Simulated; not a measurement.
Consider the following.

End structure of Pt on a Mo site (surface) in a 3x3 cell of the 1x1 (110) surface of bcc Mo:

```xyz
36
Lattice="8.2120 0.0000 0.0000 -2.7373 7.7424 0.0000 0.0000 0.0000 26.0000" Properties=species:S:1:pos:R:3 pbc="T T T"
Mo     0.9125     1.2904     9.7315
Mo     0.0000     3.8712     9.7315
Mo    -0.9124     6.4520     9.7315
Mo     3.6498     1.2904     9.7315
Mo     2.7373     3.8712     9.7315
Mo     1.8249     6.4520     9.7315
Mo     6.3871     1.2904     9.7315
Mo     5.4747     3.8712     9.7315
Mo     4.5622     6.4520     9.7315
Mo     0.0000     0.0000    11.8745
Mo    -0.9118     2.5813    11.8682
Mo    -1.8255     5.1611    11.8682
Mo     2.7376     0.0008    11.8682
Mo     1.8280     2.5851    11.8577
Mo     0.9060     5.1662    11.8763
Mo     5.4744    -0.0008    11.8682
Mo     4.5687     2.5762    11.8763
Mo     3.6467     5.1573    11.8577
Mo     0.9356     1.3232    14.0861
Mo    -0.0048     3.8730    14.1213
Mo    -0.9222     6.4589    14.1405
Mo     3.6532     1.2864    14.1213
Mo     2.7373     3.8712    14.1331
Mo     1.8215     6.4559    14.1213
Mo     6.3969     1.2835    14.1405
Mo     5.4795     3.8693    14.1213
Mo     4.5390     6.4192    14.0861
Pt     0.0000     0.0000    16.2752
Mo    -0.9853     2.6349    16.2973
Mo    -1.7520     5.1075    16.2973
Mo     2.8126    -0.0507    16.2973
Mo     1.8091     2.5584    16.2262
Mo     0.9009     5.1698    16.2701
Mo     5.3994     0.0507    16.2973
Mo     4.5738     2.5726    16.2701
Mo     3.6656     5.1840    16.2262
```

Model: 36-atom slab, 6.5 Å thick at the start (thin: gaps and levels are the slab's own), 4x4x1 mesh, Fermi-Dirac 0.1 eV, dipole correction, 9 atoms held, the rest relaxed; start symmetry kept, larger cells not searched; no spin, no spin-orbit, no U.

**Question.** Predict the change of the step from the bottom to the top vacuum level, against the clean slab from PBE.

**Answer.** 0.021 eV

**Question.** Give the formation energy of the substitution per cell, against the clean slab with bcc Mo and fcc Pt as reservoirs, at the level PBE.

**Answer.** -0.84 eV

**Question.** Estimate the work function of the top face that PBE returns for this input.

**Answer.** 4.60 eV
